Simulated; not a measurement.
AlN, response to strain

The parent structure is AlN in the wurtzite structure (space group P6_3mc, No. 186; a = 3.1302 Å, c = 5.0180 Å). Axes: x lies along a and z along c of the hexagonal cell.

Strains are applied to the cell and any free atomic positions relax.

Computed with an electronic-structure code, PBE, PAW, cutoff 420 eV, no SOC.

Notes on the quantities. pressure: mean of the normal stresses, compression positive.

```
change                          band gap  shortest interatomic distance  pressure
------------------------------  --------  -----------------------------  --------
base                             4.03 eV                        1.902 Å  0.00 GPa
uniaxial strain ε_xx = −3.00 %   4.33 eV                        1.878 Å  6.38 GPa
uniaxial strain ε_xx = −1.80 %   4.23 eV                        1.888 Å  3.73 GPa
uniaxial strain ε_xx = −1.20 %   4.17 eV                        1.893 Å  2.46 GPa
uniaxial strain ε_xx = −0.60 %   4.10 eV                        1.898 Å  1.21 GPa
```

No phonon test of stability was made.
